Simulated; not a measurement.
# YSi (model structure, started from the CsCl type, Pm-3m, No. 221, 2 atoms in the cell): properties by level of theory

```tsv
level (code)	lattice parameter a (Å)	formation enthalpy (eV/atom)
PBE	(withheld)	-0.429
PBEsol	3.495	-0.490
PBE-D3(BJ)	3.493	-0.493
r²SCAN	3.544	-0.440
```

Question: Some entries are withheld; supply them.

Answer: 
- PBE, lattice parameter a (Å): 3.538

The program's density-functional and Hartree–Fock values are scalar-relativistic unless marked +SOC, with PAW data made under PBE.

The crystal itself was run without spin with PBE, PBEsol, PBE-D3(BJ), r²SCAN; a magnetic state was not tried in these runs.

A model structure was made by putting elements into a prototype or built by hand; it is no filed structure, need not be a known phase, and can be a saddle point held by its symmetry.
